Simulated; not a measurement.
```
GaN
1.0
    6.06454     0.00000     0.00000
    0.00000     3.29546     0.00000
    0.00000     0.00000     5.40893
Ga N
4 4
Cartesian
  4.12743   2.47159   4.91328
  4.96938   0.82386   2.20881
  1.93711   0.82386   0.49566
  1.09516   2.47159   3.20012
  1.99119   2.47159   4.87370
  1.04108   0.82386   2.16923
  4.07335   0.82386   0.53523
  5.02346   2.47159   3.23970
```

A hypothetical orthorhombic (Pnma) polymorph of GaN, not the wurtzite ground state. No spin polarisation.

2.16 holes added to each cell, a density of 2.0×10^22 cm⁻³, with a uniform compensating background at fixed cell and a 300 K Fermi–Dirac width.

Calculations: PBE, PAW, 420 eV (spin-orbit coupling left out). Settings: 8×14×9 k-points, 0.0259 eV Fermi–Dirac smearing.

Task: Predict the gap character.

Result: Direct at Γ.

Task: What is the computed Fermi level relative to the doped band's edge (positive inside the band; to 0.05 eV)?

Result: +0.50 eV.

Task: What gap between the valence and conduction bands does the calculation give for the doped cell, with its atoms relaxed under doping?

Result: 2.32 eV.

Charged cell with a jellium background: band edges are those of the host's band count, and energies are not comparable with the neutral cell. Relaxations can't break the symmetry they start with, and stability was not tested.
